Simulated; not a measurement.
Defect: interstitial Cu in beta Ga2O3 with all lengths changed by +1 %, charge state +1. Level of theory: PBE, PAW (plane waves to 420 eV).

120-site cell at the strained lattice (strain from the relaxed PBE one, atoms relaxed), the Γ point alone, smearing 0.01 eV, spin-restricted, no finite-size correction. Static, classical nuclei. The charge state is imposed; whether it is stable for some Fermi level was not computed. Sites that were not tried may lie lower.

Barriers: single points on a 2×2×2 k-point mesh shifted by half a step at the bands' geometries (they differ from the bands' own by up to 0.06 eV, and are uncertain by about as much).

Relaxed starting cell (atoms counted from 1):

```
CELL_PARAMETERS angstrom
     12.57951     0.00000     0.00000
      0.00000     9.34277     0.00000
     -2.81058     0.00000    11.53459
ATOMIC_POSITIONS crystal
  Ga 0.08858 0.99917 0.39765
  Ga 0.07119 0.00498 0.88064
  Ga 0.08904 0.33272 0.39755
  Ga 0.08924 0.33754 0.89679
  Ga 0.08830 0.66583 0.40065
  Ga 0.08762 0.66960 0.89818
  Ga 0.41206 0.16440 0.10188
  Ga 0.41123 0.16779 0.59920
  Ga 0.41027 0.49638 0.10324
  Ga 0.41053 0.50086 0.60235
  Ga 0.42833 0.82896 0.11922
  Ga 0.41099 0.83444 0.60216
  Ga 0.15599 0.17178 0.15923
  Ga 0.15631 0.16655 0.65460
  Ga 0.15726 0.49977 0.15661
  Ga 0.15723 0.49935 0.65773
  Ga 0.15004 0.82781 0.16895
  Ga 0.15649 0.83462 0.65749
  Ga 0.34294 0.99900 0.34226
  Ga 0.34966 0.00601 0.83082
  Ga 0.34222 0.33434 0.34218
  Ga 0.34217 0.33423 0.84325
  Ga 0.34309 0.66702 0.34523
  Ga 0.34345 0.66220 0.84060
  O  0.13979 0.00365 0.04983
  O  0.16132 0.99952 0.55395
  O  0.16032 0.33434 0.05395
  O  0.16055 0.33343 0.55496
  O  0.15774 0.67062 0.05702
  O  0.16069 0.66699 0.55758
  O  0.33884 0.16664 0.44234
  O  0.34199 0.16323 0.94291
  O  0.33887 0.50020 0.44503
  O  0.33924 0.49966 0.94600
  O  0.33824 0.83409 0.44596
  O  0.35958 0.83037 0.95011
  O  0.17299 0.99698 0.28158
  O  0.17099 0.00166 0.77953
  O  0.17446 0.33276 0.28315
  O  0.17522 0.33401 0.78376
  O  0.17378 0.66678 0.28604
  O  0.17653 0.67109 0.78733
  O  0.32295 0.16273 0.21251
  O  0.32580 0.16683 0.71388
  O  0.32426 0.49987 0.21614
  O  0.32512 0.50105 0.71679
  O  0.32855 0.83206 0.22029
  O  0.32665 0.83670 0.71833
  O  0.50146 0.00155 0.13303
  O  0.49515 0.00115 0.62854
  O  0.49563 0.33094 0.12818
  O  0.49462 0.33437 0.62789
  O  0.50083 0.65821 0.13338
  O  0.49460 0.66755 0.62885
  O  0.00496 0.16608 0.37103
  O  0.99868 0.17575 0.86655
  O  0.00497 0.49926 0.37215
  O  0.00396 0.50306 0.87183
  O  0.00441 0.83249 0.37154
  O  0.99814 0.83239 0.86709
  Ga 0.58949 0.16712 0.39624
  Ga 0.59136 0.16905 0.89818
  Ga 0.58902 0.50017 0.39628
  Ga 0.59040 0.49939 0.89773
  Ga 0.59121 0.83364 0.39878
  Ga 0.59001 0.83209 0.89845
  Ga 0.90971 0.00178 0.10171
  Ga 0.90825 0.99995 0.60114
  Ga 0.90928 0.33456 0.10231
  Ga 0.91042 0.33345 0.60363
  Ga 0.90825 0.66490 0.10184
  Ga 0.91002 0.66651 0.60368
  Ga 0.66241 0.00064 0.15809
  Ga 0.65760 0.00133 0.65632
  Ga 0.65920 0.33256 0.15810
  Ga 0.65729 0.33495 0.65560
  Ga 0.66210 0.66329 0.15839
  Ga 0.65718 0.66635 0.65675
  Ga 0.84246 0.16728 0.34334
  Ga 0.83751 0.17060 0.84185
  Ga 0.84236 0.49872 0.34436
  Ga 0.84054 0.50137 0.84201
  Ga 0.84205 0.83228 0.34368
  Ga 0.83724 0.83324 0.84210
  O  0.66252 0.16704 0.05497
  O  0.65907 0.16777 0.55401
  O  0.66213 0.49808 0.05483
  O  0.65890 0.50074 0.55375
  O  0.65976 0.83178 0.05585
  O  0.66050 0.83375 0.55584
  O  0.83891 0.99980 0.44412
  O  0.83994 0.00212 0.94423
  O  0.84064 0.33289 0.44619
  O  0.83749 0.33591 0.94517
  O  0.84048 0.66585 0.44593
  O  0.83691 0.66688 0.94503
  O  0.67579 0.16766 0.28383
  O  0.67376 0.16851 0.78249
  O  0.67570 0.49821 0.28424
  O  0.67336 0.50046 0.78246
  O  0.67545 0.83241 0.28433
  O  0.67349 0.83369 0.78346
  O  0.82610 0.00006 0.21662
  O  0.82407 0.00127 0.71565
  O  0.82624 0.33340 0.21757
  O  0.82384 0.33553 0.71572
  O  0.82584 0.66535 0.21758
  O  0.82379 0.66605 0.71614
  O  0.99463 0.16840 0.12934
  O  0.99455 0.16591 0.62814
  O  0.99531 0.50030 0.12897
  O  0.99581 0.50015 0.63064
  O  0.99131 0.83255 0.12997
  O  0.99433 0.83390 0.62851
  O  0.50515 0.99972 0.37147
  O  0.50840 0.00132 0.87008
  O  0.50363 0.33347 0.36929
  O  0.50429 0.33363 0.87104
  O  0.50491 0.66767 0.37166
  O  0.50499 0.66551 0.87082
  Cu 0.24986 0.91765 0.99986
```
Cell charge +1.

End state 1 differs by these moves (Å; atoms that move under 0.08 Å are left out):

| atom | element | Δx | Δy | Δz |
|---|---|---|---|---|
| 2 | Ga | 0.16 | -0.07 | 0.20 |
| 6 | Ga | -0.16 | -0.07 | -0.20 |
| 11 | Ga | 0.00 | 0.09 | 0.00 |
| 17 | Ga | 0.00 | 0.11 | 0.00 |
| 20 | Ga | -0.10 | -0.01 | 0.11 |
| 24 | Ga | 0.10 | -0.01 | -0.11 |
| 25 | O | 0.20 | -0.07 | 0.08 |
| 29 | O | -0.20 | -0.07 | -0.08 |
| 38 | O | 0.05 | -0.05 | 0.09 |
| 42 | O | -0.05 | -0.05 | -0.09 |
| 56 | O | 0.05 | -0.11 | 0.06 |
| 58 | O | -0.05 | -0.11 | -0.06 |
| 121 | Cu | 0.00 | -1.56 | 0.00 |

Task: Give the forward and backward barriers to end state 1 at the level PBE, PAW.

Result: forward 0.25 eV, backward 0.25 eV; at the saddle point atom 121 has neighbours O at 1.86, O at 2.03, O at 2.04 Å. The saddle point's order was not checked, and it lies on a symmetry element of the cell, where a band can be held.
